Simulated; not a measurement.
Take Sn in the diamond structure (space group Fd-3m, No. 227; relaxed with 0.1 eV smearing) as the base.

```
CELL_PARAMETERS angstrom
      0.00000     3.32808     3.32808
      3.32808     0.00000     3.32808
      3.32808     3.32808     0.00000
ATOMIC_POSITIONS crystal
  Sn 0.00000 0.00000 0.00000
  Sn 0.25000 0.25000 0.25000
```

Cartesian axes are those of the cell as printed.

Calculations: PBE, no SOC.

Modification: tensor shear ε_xy = +1.14 % (engineering shear γ = 0.0228), atoms relaxed at fixed cell.

**Question.** What happens to the stress and energy relative to the base?

**Answer.** The stress (xx, yy, zz, yz, xz, xy; compression positive) is (0.0, 0.0, 0.0, 0.0, 0.0, -0.6) GPa; the energy rises by 1.5 meV/atom.

The cells carry an imposed strain or load. Whether these cells are dynamically stable was not tested.
